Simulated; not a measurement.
Functionals compared on the (113) surface of silicon, 1 pair of surface atoms bonded, F on every dangling bond (bottom of the slab: built like the top, H on every dangling bond, free), in the program (plane waves, PAW). The structure was relaxed with PBE; the r2SCAN row is a single point on it. Cutoff 420 eV (500 eV for r2SCAN).

Model: 44-atom slab, 16.5 Å thick at the start with caps and adatoms, 4x5x1 mesh, Fermi-Dirac 0.025 eV, dipole correction, 4 atoms held, the rest relaxed; no symmetry held; no spin, no spin-orbit, no U. It is one candidate, not shown to be the stable structure of the face. These notes are the PBE run's.

```csv
functional,gap of the slab on its k-mesh (eV),highest filled level below the top vacuum level (eV),rough cost of the single point
PBE,0.98,6.47,–
r2SCAN,1.18,6.66,around 11 core-minutes (rough)
```

The program is a quantum-chemistry and plane-wave code.
